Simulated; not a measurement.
**A computed series for C: response to strain**

The parent structure is C (space group P-3m1, No. 164; a cell from a computed database, its experimental status unchecked; an AB-stacked graphene bilayer, with vacuum along the Cartesian z axis between it and its periodic images).

```yaml
crystal:
  lattice:
    - [2.45538, 0.00000, 0.00000]
    - [-1.22769, 2.12642, 0.00000]
    - [0.00000, 0.00000, 24.12528]
  atoms:
    - { symbol: C, position: [0.00000, 0.00000, 0.56977] }
    - { symbol: C, position: [0.00000, 0.00000, 0.43023] }
    - { symbol: C, position: [0.33333, 0.66667, 0.43022] }
    - { symbol: C, position: [0.66667, 0.33333, 0.56978] }
```

Cartesian axes are those of the cell as printed.

Strains are applied to the cell and any free atomic positions relax.

The values are results of r2SCAN+rVV10 (plane waves to 500 eV, PAW, spin-orbit coupling left out), not measurements.

Notes on the quantities. pressure: mean of the normal stresses, compression positive, averaged over the whole cell with its vacuum, so that it depends on the vacuum's thickness and is no bulk pressure; strain along z mostly widens the vacuum; energy relative to the base: free energy F.

```json
[
 {"case": "base", "shortest interatomic distance": "1.418 Å", "pressure": "0.0 GPa", "energy relative to the base": "0 meV/atom", "space group": "P-3m1 (No. 164)"},
 {"case": "isotropic strain −1.89 %", "shortest interatomic distance": "1.391 Å", "pressure": "5.0 GPa", "energy relative to the base": "+26 meV/atom", "space group": "P-3m1 (No. 164)"},
 {"case": "isotropic strain +0.57 %", "shortest interatomic distance": "1.426 Å", "pressure": "-1.3 GPa", "energy relative to the base": "+2.3 meV/atom", "space group": "P-3m1 (No. 164)"},
 {"case": "isotropic strain +1.49 %", "shortest interatomic distance": "1.439 Å", "pressure": "-3.3 GPa", "energy relative to the base": "+15 meV/atom", "space group": "P-3m1 (No. 164)"},
 {"case": "isotropic strain +2.05 %", "shortest interatomic distance": "1.447 Å", "pressure": "-4.4 GPa", "energy relative to the base": "+28 meV/atom", "space group": "P-3m1 (No. 164)"},
 {"case": "uniaxial strain ε_zz = +0.50 %", "shortest interatomic distance": "1.418 Å", "pressure": "0.0 GPa", "energy relative to the base": "0.0 meV/atom", "space group": "P-3m1 (No. 164)"},
 {"case": "tensor shear ε_xy = +0.45 %", "shortest interatomic distance": "1.414 Å", "pressure": "0.0 GPa", "energy relative to the base": "+1.0 meV/atom", "space group": "P-1 (No. 2)"}
]
```

A case with no gap was solved on a k-mesh chosen for an insulator, which is coarse for it. Whether these cells are dynamically stable was not tested. This is not the structure that C has at room temperature and ambient pressure.

The program is a code for electronic structure.
